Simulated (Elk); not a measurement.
# Short convergence ladders for CoGa (P4mm, 2 atoms in the cell)

```
CoGa
1.0
    2.88864     0.00000     0.00000
    0.00000     2.88864     0.00000
    0.00000     0.00000     2.88864
Ga Co
1 1
Direct
  0.50000   0.50000   0.51731
  0.00000   0.00000   0.00000
```

Base method: PBE, all-electron FP-LAPW, Elk's shipped species files, default APW+lo basis in Elk 10.2.4.

Base settings: xctype = 20; swidth = 0.00367493 Ha; ngridk = 5 5 5; rmtscf = 0.91; maxscl = 100.

**Shifted k-point meshes**

In this ladder: vkloff = 0.5 0.5 0.5.

Only quantities that move along the ladder and can be compared are tabulated.

| ngridk | free energy less the last step's (meV/atom) |
|---|---|
| 2 2 2 | -199.35 |
| 4 4 4 | -6.70 |
| 6 6 6 | -4.41 |
| 8 8 8 | -3.99 |
| 10 10 10 | -1.25 |
| 12 12 12 | 0.27 |
| 15 15 15 | 0.00 |

Coarsest ngridk that holds the free energy within 2 meV/atom of the last step, with all finer ones: 10 10 10; the step before is off by 4.0 meV/atom.

Two neighbours can agree and both be off: 6 6 6 and 8 8 8 differ by 0.42 meV/atom in the free energy, yet lie about 4.0 meV/atom from the last step.

**The k-point mesh at a smearing width of 0.3 eV**

In this ladder: swidth = 0.0110248 Ha.

Only quantities that move along the ladder and can be compared are tabulated.

```tsv
ngridk	free energy less the last step's (meV/atom)
4 4 4	20.01
5 5 5	9.53
6 6 6	-3.57
9 9 9	-0.16
12 12 12	-0.67
15 15 15	0.00
```

Coarsest ngridk that holds the free energy within 5 meV/atom of the last step, with all finer ones: 6 6 6; the step before is off by 9.5 meV/atom.

**The width of Methfessel-Paxton smearing**

In this ladder: ngridk = 8 8 8; stype = 1.

Narrow widths need finer meshes than wide ones, so the last steps can hold mesh noise.

Only quantities that move along the ladder and can be compared are tabulated; pressure and forces are left out, as mesh noise rules them at narrow widths.

```csv
swidth,total energy (no entropy term) less the last step's (meV/atom)
0.0367493 Ha,-31.65
0.0183747 Ha,-14.96
0.0110248 Ha,0.37
0.00367493 Ha,0.00
```

Widest swidth that holds the total energy (no entropy term) within 2 meV/atom of the last step, with all finer ones: 0.0110248 Ha; the step before is off by 15 meV/atom.

On the base run: the starting cell has typed, rounded lattice constants, without a prior relaxation at this level. Its lattice was rescaled by up to half a per cent. One atom was moved a little off its site on purpose. Spin polarisation is off. Values depend on the basis (sphere radii, cutoffs, local orbitals), which need not be converged. Without a gap this mesh is coarse (it stands for a supercell whose shortest vector is 14 Å).

Left out of this page: 2 runs of the series outside the window shown, repeating another row's setting, or not comparable.
